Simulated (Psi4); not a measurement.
Psi4 1.11, HF/def2-svp, scf_type pk: Ag(F)(C2H4) (C=C.[F][Ag]), 8 atoms. The geometry is a generated start, not checked to be a minimum at this level.

```
Quantity                                             Value
-------------------------  -------------------------------
task                                                energy
method                                                 scf
basis                                             def2-svp
memory                                                7 GB
e_convergence                                        1e-08
d_convergence                                        1e-07
guess                       auto, which took SAD (default)
diis_max_vecs                                 10 (default)
scf_initial_accelerator                    adiis (default)
effective core potentials  those of the basis set, past Kr
basis functions                                         93
```

```xyz
8

Ag     1.3492     0.1304     0.4013
F      3.2200     0.3237     0.9699
C     -0.4790    -0.3991    -0.7597
C     -0.8759     0.2634     0.3522
H     -0.3826     0.1108    -1.7078
H     -0.5044    -1.4795    -0.8032
H     -1.2236    -0.2700     1.2256
H     -1.1036     1.3205     0.3218
```
Charge 0, spin multiplicity 1.

The reference run uses exact four-centre integrals (scf_type = pk). Each setting ran once; only counts and results are compared.

Settings tried, all else as in the reference:
- scf_type = dfdirj+cosx
- scf_type = cd, cholesky_tolerance = 0.001
- scf_type = dfdirj+cosx, cosx_radial_points_final = 75, cosx_spherical_points_final = 302
- scf_type = dfdirj+cosx, cosx_radial_points_final = 50, cosx_spherical_points_final = 194
- scf_type = cd, cholesky_tolerance = 0.0001 (default)
- scf_type = dfdirj+snlink
- scf_type = dfdirj+cosx, cosx_radial_points_final = 25, cosx_spherical_points_final = 50
- scf_type = cd, cholesky_tolerance = 1e-05
- scf_type = mem_df
- scf_type = dfdirj+link
- scf_type = cd, cholesky_tolerance = 1e-06

**Question.** Which settings reproduce the reference to 1.0 meV/atom in energy?

**Answer.** Within it: scf_type = cd, cholesky_tolerance = 1e-06; scf_type = dfdirj+cosx, cosx_radial_points_final = 50, cosx_spherical_points_final = 194; scf_type = dfdirj+cosx, cosx_radial_points_final = 75, cosx_spherical_points_final = 302; scf_type = cd, cholesky_tolerance = 1e-05; scf_type = dfdirj+link; scf_type = dfdirj+snlink; scf_type = mem_df. Outside: scf_type = dfdirj+cosx; scf_type = dfdirj+cosx, cosx_radial_points_final = 25, cosx_spherical_points_final = 50; scf_type = cd, cholesky_tolerance = 0.0001 (default); scf_type = cd, cholesky_tolerance = 0.001.

| setting | energy against the reference |
|---|---|
| scf_type = cd, cholesky_tolerance = 1e-06 | +0.063 meV/atom |
| scf_type = dfdirj+cosx, cosx_radial_points_final = 50, cosx_spherical_points_final = 194 | +0.13 meV/atom |
| scf_type = dfdirj+cosx, cosx_radial_points_final = 75, cosx_spherical_points_final = 302 | −0.23 meV/atom |
| scf_type = cd, cholesky_tolerance = 1e-05 | +0.26 meV/atom |
| scf_type = dfdirj+link | −0.36 meV/atom |
| scf_type = dfdirj+snlink | −0.36 meV/atom |
| scf_type = mem_df | +0.44 meV/atom |
| scf_type = dfdirj+cosx | −2.1 meV/atom |
| scf_type = dfdirj+cosx, cosx_radial_points_final = 25, cosx_spherical_points_final = 50 | +2.3 meV/atom |
| scf_type = cd, cholesky_tolerance = 0.0001 (default) | +4.4 meV/atom |
| scf_type = cd, cholesky_tolerance = 0.001 | +41 meV/atom |

Total energies are compared; such shifts often cancel in part in energy differences. The DFDIRJ builders fit J, which adds its shift to that of exchange. Psi4 runs the final COSX grid once, on the density of the start grid. No test of the SCF solution's stability was run. Also tried and not ranked: scf_type = direct (same energy as a listed run); scf_type = cd, cholesky_tolerance = 0.01 (possibly another state). The tolerance is a choice made for this comparison.
